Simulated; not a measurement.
The structure below was relaxed with r2SCAN, spin-orbit coupling left out.

```yaml
crystal:
  lattice:
    - [-2.30036, 3.96161, 3.53984]
    - [2.30036, -3.96161, 3.53984]
    - [2.30036, 3.96161, -3.53984]
  atoms:
    - { symbol: S, position: [0.93188, 0.69582, 0.62770] }
    - { symbol: S, position: [0.43188, 0.80418, 0.23607] }
    - { symbol: S, position: [0.56812, 0.19582, 0.76393] }
    - { symbol: S, position: [0.06812, 0.30418, 0.37230] }
    - { symbol: Pt, position: [0.75000, 0.75000, 0.00000] }
    - { symbol: Pt, position: [0.25000, 0.25000, 0.00000] }
```

Q: Find the space group and the Wyckoff positions.

A: Space group Ibam (No. 72); a = 4.6007 Å, b = 7.9232 Å, c = 7.0797 Å, α = β = γ = 90.00°

```tsv
atom	site	symmetry	x	y	z
S	8j	..m	0.3042	0.0681	0.0000
Pt	4a	222	0.0000	0.0000	0.2500
```

Q: Describe the coordination.

A: The crystal has 12 atoms in its conventional cell. Lattice parameters: a = 4.6007 Å, b = 7.9232 Å, c = 7.0797 Å, α = β = γ = 90.00°. S is surrounded by 1 S at 2.100 Å and 2 Pt at 2.320 Å (trigonal pyramidal). Pt has 4 S at 2.320 Å. (Neighbours: up to the widest gap in distance over summed covalent radii, below 1.35, at either atom; cation-cation and far metal-metal contacts left out.)

With Pt present, leaving out spin-orbit coupling can change the band edges. Whether these cells are dynamically stable was not tested. The cell was made from SiS2 by this change: Si → Pt; the result is a hypothetical phase, not in the database extracts checked. PtS2 changed shape or symmetry markedly on relaxing and may have left the parent's structure type.
